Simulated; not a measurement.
Starting structure for a constructed model of the (0001) surface of hcp Ru, a pseudomorphic layer of Nb in the other hollow (bottom of the slab: a bare face, its two planes held).

```
CELL_PARAMETERS angstrom
      2.72140     0.00000     0.00000
     -1.36070     2.35680     0.00000
      0.00000     0.00000    30.00000
ATOMIC_POSITIONS crystal
  Ru 0.66667 0.33333 0.27428
  Ru 0.33333 0.66667 0.34583
  Ru 0.66667 0.33333 0.41738
  Ru 0.33333 0.66667 0.48893
  Ru 0.66667 0.33333 0.56048
  Ru 0.33333 0.66667 0.63203
  Nb 0.00000 0.00000 0.72572
```

Method: PBE (plane waves to 420 eV, PAW).

Slab: 7 atoms, 13.5 Å thick at the start with caps and adatoms (thin: gaps and levels are the slab's own); k 16x16x1, smearing 0.1 eV, dipole-corrected; 2 atoms held, the rest relaxed; start symmetry kept, larger cells not searched; no spin, no spin-orbit, no U. Held atoms (counted from 1): 1, 2.

**Question.** Which atoms move most when this structure relaxes, how far, and what energy is gained?

**Answer.** the energy falls by 0.35 eV. In PBE it lies 0.05 eV a 1x1 cell over the lowest computed structure of the same composition (a pseudomorphic layer of Nb in the host's stacking). Moves over a fifth of the largest (Å, atoms counted from 1):

```csv
atom,Δx,Δy,Δz
Nb7,0.00,0.00,-0.46
```

Path of the relaxation:

```
step  E − E_final (eV)  largest force component (eV/Å)
----  ----------------  ------------------------------
1                0.352                           1.213
2                0.089                           0.750
3                0.009                           0.187
4                0.000                           0.019
5                0.000                           0.019
```
